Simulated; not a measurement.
## Response to strain in La2O3

The reference is La2O3 (space group P-3m1, No. 164; a = 3.9353 Å, c = 6.1263 Å). Axes: x lies along a and z along c of the hexagonal cell.

Strains are applied to the cell and any free atomic positions relax; under biaxial strain the out-of-plane vector relaxes too.

All numbers come from r2SCAN (plane waves to 500 eV, PAW, spin-orbit coupling left out).

Notes on the quantities. pressure: mean of the normal stresses, compression positive.

```tsv
variant	gap character	band gap	pressure	shortest interatomic distance
base	indirect, L → K	4.23 eV	0.00 GPa	2.366 Å
biaxial strain −3.40 %, plane normal [001], relaxed out of plane	indirect, K → M	…	…	…
biaxial strain +1.01 %, plane normal [001], relaxed out of plane	indirect, L → K	4.11 eV	-1.48 GPa	2.384 Å
biaxial strain +1.64 %, plane normal [001], relaxed out of plane	indirect, L → K	4.04 eV	-2.34 GPa	2.395 Å
isotropic strain −2.83 %	indirect, K → M	4.31 eV	13.31 GPa	2.307 Å
isotropic strain −1.14 %	indirect, H–A (21 % along) → K	4.28 eV	4.75 GPa	2.342 Å
isotropic strain +1.77 %	indirect, L → K	4.09 eV	-5.99 GPa	2.404 Å
uniaxial strain ε_xx = +0.37 %	indirect, M₂ → C₂	4.21 eV	-0.52 GPa	2.370 Å
uniaxial strain ε_zz = −1.25 %	indirect, L → K	4.20 eV	1.30 GPa	2.364 Å
```

Task: Fill in the withheld entries from the trend.

Result: 
- biaxial strain −3.40 %, plane normal [001], relaxed out of plane, band gap: 4.16 eV
- biaxial strain −3.40 %, plane normal [001], relaxed out of plane, pressure: 6.01 GPa
- biaxial strain −3.40 %, plane normal [001], relaxed out of plane, shortest interatomic distance: 2.310 Å

Stability against distortions was not tested. Labels are those of the standard path for the cell's own space group.

The program is a first-principles code.
